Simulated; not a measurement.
## Worked example: self-consistent single point of TiCo (P4mm, 2 atoms in the cell) in the unnamed code

Method: LDA (PW92), PAW files made with PBE (plane waves; the unnamed code).

Input as run:

Unnamed-code input:
```yaml
crystal:
  lattice:
    - [2.98103000, 0.00000000, 0.00000000]
    - [0.00000000, 2.98103000, 0.00000000]
    - [0.00000000, 0.00000000, 2.98103000]
  atoms:
    - { symbol: Ti, position: [0.00000000, 0.00000000, 0.01677300] }
    - { symbol: Co, position: [0.50000000, 0.50000000, 0.50000000] }
basis:
  ecutwfc: 420.0 eV
kpoints:
  mp_grid: { grid: [11, 11, 11] }
hamiltonian:
  xc: lda
  pseudopotentials: { paw: { folder: ./paw }, kind: paw }
scf:
  occupations: { method: fermi_dirac, width: 0.1 eV }
output:
  forces: true
  eigenvalues: true
  stress: true
```

Log, with long lists cut:

```
WARN dft: RAYON_NUM_THREADS=1 ignored (pool sized by the plan → 1); use --threads N
Pseudopotentials: kind: paw
Pseudopotential: Ti, paw, valence charge 12
Pseudopotential: Co, paw, valence charge 17
Crystal: 2 atoms, lattice volume = 26.491 Å³
Basis set: ecut = 420 eV, 485 PW (Γ)
Bands: 19, of which v1, the nominal top of the filled ones, is band 15 counted from 1 (14 counted from 0)
Symmetry: 8 space group operations
Space group: P4mm (ITA 99), of the structure as read, at distance tolerance 3.0e-5 Å
k-points: 126 of 1331 (time reversal used)
PAW frozen core: Ti, regenerated for the run's functional, and the local potential with it
PAW frozen core: Co, regenerated for the run's functional, and the local potential with it
Initial density: superposition of atomic densities (chi_scale 0.1, normalization cell, long waves kept (reshape's long-wave potential 0.00 eV rms))
Initial wavefunctions: pseudopotential atomic-orbital guess
Eigensolver: davidson
Functional: x = slater, c = lda
SCF iter   1: F=—  HF=-7514.252238 eV  |F-HF|=—  |Δ(HF+E_count)|=         —  Δρ=6.58e-2  dr2=1.35e0  ethr=3.10e-3  ⟨swp⟩=3.9  Hψ=9099  notcnv=0
all-band conjugate gradients solve this SCF's bands
preconditioner: auto → none
SCF iter   2: F=—  HF=-7514.136439 eV  |F-HF|=—  |Δ(HF+E_count)|=   1.16e-1  Δρ=1.02e-1  dr2=3.05e0  ethr=3.10e-3  ⟨swp⟩=2.4  Hψ=4434  notcnv=0
SCF iter   3: F=—  HF=-7513.936997 eV  |F-HF|=—  |Δ(HF+E_count)|=   1.99e-1  Δρ=4.74e-2  dr2=5.08e-1  ethr=3.10e-3  ⟨swp⟩=2.1  Hψ=3445  notcnv=0
SCF iter   4: F=—  HF=-7513.919086 eV  |F-HF|=—  |Δ(HF+E_count)|=   1.79e-2  Δρ=4.77e-3  dr2=6.63e-3  ethr=1.75e-3  ⟨swp⟩=2.0  Hψ=2828  notcnv=0
SCF iter   5: F=—  HF=-7513.919282 eV  |F-HF|=—  |Δ(HF+E_count)|=   1.96e-4  Δρ=2.07e-3  dr2=1.15e-3  ethr=2.29e-5  ⟨swp⟩=1.6  Hψ=3025  notcnv=0
SCF iter   6: F=—  HF=-7513.919168 eV  |F-HF|=—  |Δ(HF+E_count)|=   1.14e-4  Δρ=9.97e-4  dr2=2.44e-4  ethr=3.97e-6  ⟨swp⟩=1.1  Hψ=2408  notcnv=0
SCF iter   7: F=—  HF=-7513.919153 eV  |F-HF|=—  |Δ(HF+E_count)|=   1.50e-5  Δρ=6.84e-5  dr2=1.77e-6  ethr=8.40e-7  ⟨swp⟩=1.0  Hψ=2394  notcnv=0
SCF iter   8: F=—  HF=-7513.919149 eV  |F-HF|=—  |Δ(HF+E_count)|=   3.54e-6  Δρ=3.12e-5  dr2=3.22e-7  ethr=6.10e-9  ⟨swp⟩=2.1  Hψ=3182  notcnv=0
SCF iter   9: F=-7513.919149 eV  HF=-7513.919149 eV  |F-HF|=2.31e-10  |Δ(HF+E_count)|=   2.43e-8  Δρ=1.30e-6  dr2=3.16e-10  ethr=3.45e-10  ⟨swp⟩=4.1  Hψ=7751  notcnv=0
SCF 1 converged in 9 iterations: F = -7513.919149 eV  dr2 = 3.16e-10
SCF converged after 9 iterations
Free energy (F): -7513.919149 eV
Harris-Foulkes:  -7513.919149 eV  (|F-HF|=2.31e-10)
Internal energy: -7513.830240 eV  (E = F + TS)
E sigma→0 (E₀):  -7513.874694 eV
Entropy (-TS):   -0.088910 eV (-44.455 meV/atom)
Fermi energy:    16.269636 eV
--- Per-component energies (eV) ---
  E_band       = -405.698316
  E_kinetic    = 574.793473
  E_local      = -3762.940640  (includes V_loc(G=0)·N_el)
  E_nonlocal   = 502.753606
  E_hartree    = 1637.411961
  E_xc         = -207.761658
  E_vxc        = -264.751766  (∫ρ·V_xc dr)
  E_paw        = -2501.968323  (= ΣΔE_a)
  E_vpaw       = -730.377716  (= ΣTr[D̂ρ^β])
  E_aug_tail   = -0.000118  (compensation charges beyond the density's cutoff)
  E_ewald      = -3756.862742
  E_core_change = 0.744202  (= ΣΔE_core)
  E_smearing   = -0.088910  (= −TS)
  E_closure    = -0.000000  (closes the sum)
  Σ components = -7513.919149   (vs F -7513.919149, Δ=0.00e0)
--- Forces (eV/Å), atoms counted from 1 ---
  atom   1  Ti     0.00000000     0.00000000    -0.16611896
  atom   2  Co    -0.00000000     0.00000000     0.16611860
  max |Σ_I F_I| component: 3.52e-7 eV/Å
--- Stress (GPa, compression-positive) ---
      -14.076228       0.000000       0.000000
        0.000000     -14.076228       0.000000
       -0.000000       0.000000     -14.148012
  P = ⅓ Tr σ = -14.1002 GPa (-141.002 kbar)
  The stress holds the Pulay correction. Without it, at fixed plane waves, as pw.x and ABINIT print it: P = -14.1617 GPa
--- Band table (eV; the first three rows and the last of 126) ---
  k-point 0: bands = ["-77.8835", "-41.5803", "-41.5803", "-41.5788", "-40.2658", "-16.6743", "-16.6736", "-16.6736", "8.6494", "12.4962", "12.5071", "14.8379", "14.8469", "14.8469", "17.0473", "17.0669", "19.0314", "19.0314", "19.0407"]
  k-point 1: bands = ["-77.8834", "-41.5822", "-41.5801", "-41.5801", "-40.2616", "-16.6999", "-16.6719", "-16.6719", "8.8139", "12.5698", "12.5828", "14.8359", "14.8359", "14.8684", "16.9822", "17.0800", "18.8061", "18.8061", "19.0033"]
  k-point 2: bands = ["-77.8831", "-41.5910", "-41.5796", "-41.5796", "-40.2505", "-16.7680", "-16.6671", "-16.6671", "9.2926", "12.7772", "12.7839", "14.8099", "14.8099", "14.9528", "16.7373", "17.1441", "18.2802", "18.2802", "18.9001"]
  k-point 125: bands = ["-77.8789", "-41.5999", "-41.5999", "-41.5982", "-40.1709", "-16.9061", "-16.9055", "-16.9055", "13.7477", "13.8594", "13.8612", "14.1992", "14.2162", "14.2264", "15.7698", "15.7714", "19.3240", "19.3247", "23.3347"]
```

The run converged in 9 iterations.

The starting cell has typed, rounded lattice constants, without a prior relaxation at this level. Its lattice was rescaled by up to half a per cent. One atom was moved a little off its site on purpose. Spin polarisation is off. With a pressure of about -14 GPa the cell is away from its equilibrium volume at this level. The unnamed code's pressure includes its estimate of the finite-basis (Pulay) stress.
